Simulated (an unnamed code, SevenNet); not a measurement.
For MoPt2 (Immm, No. 71), the machine-learned potential SevenNet-l3i5 (trained on PBE and PBE+U data) gives:

| Quantity | Value |
|---|---|
| volume per atom | 15.47 Å³/atom |
| formation enthalpy | -0.392 eV/atom |

Q: What does r²SCAN-D4 in the unnamed code (PAW) give for the same quantities?

A: 
- equilibrium volume per atom: 15.00 Å³/atom (drops by 3.0 %)
- formation enthalpy: -0.395 eV/atom (moves by -0.003 eV/atom)

Changes are worked out from the printed values.

Unless a cell is named, each level is at its own relaxed cell (SevenNet-l3i5 15.47, r²SCAN-D4 15.00 Å³/atom).

Levels without +SOC leave out spin–orbit coupling, which shifts energies and cells of such heavy elements.

The crystal itself was run without spin with r²SCAN-D4; a magnetic state was not tried in these runs.

Caveats: the relaxation could not lower the start's symmetry, so the cell can be a saddle point above a distorted one (SevenNet-l3i5, r²SCAN-D4). The unnamed code's density-functional and Hartree–Fock values are scalar-relativistic unless marked +SOC, with PAW data made under PBE.

The unnamed code is a program for electronic structure.
